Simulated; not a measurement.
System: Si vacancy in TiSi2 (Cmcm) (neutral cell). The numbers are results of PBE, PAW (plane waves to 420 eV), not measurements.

Cell of 72 host sites held at the relaxed PBE lattice; a 2×1×2 k-point mesh shifted by half a step along a and c; Fermi-Dirac width 0.10 eV, spin-restricted; finite-size errors left in. Static, classical nuclei. Forms of the defect that were not tried may lie lower.

Barriers: single points on a 3×2×4 k-point mesh shifted by half a step at the bands' geometries.

A. one Si atom jumps into the vacancy from a nearby Si site; the atom moves 2.29 Å along (-0.46, 0.00, -0.45) of the unit cell; the moving atom starts with neighbours Si at 2.51, Si at 2.53, Si at 2.58, Si at 2.99, Si at 3.02, Si at 3.17, Si at 3.20; 2 Ti at 2.65, 2 Ti at 2.74 Å and ends with Si at 2.51, Si at 2.53, Si at 2.58, Si at 2.99, Si at 3.02, Si at 3.17, Si at 3.20; 2 Ti at 2.65, 2 Ti at 2.74 Å; the start lies 0.21 eV above the lowest site run; saddle order not checked, on a symmetry element.
B. one Si atom jumps into the vacancy from a nearby Si site; the atom moves 1.80 Å along (0.00, -0.08, -0.40) of the unit cell; the moving atom starts with neighbours Si at 2.36; 2 Ti at 2.57, 2 Ti at 2.65, 2 Ti at 2.75 Å and ends with Si at 2.36; 2 Ti at 2.57, 2 Ti at 2.65, 2 Ti at 2.75 Å; saddle order not checked, on a symmetry element.

A band can be held on a symmetry element, so unchecked saddle points there may be too high.

### Question
Rank these by forward barrier (lowest first), as PBE, PAW gives it.

### Answer
B (0.30 eV), A (0.53 eV)
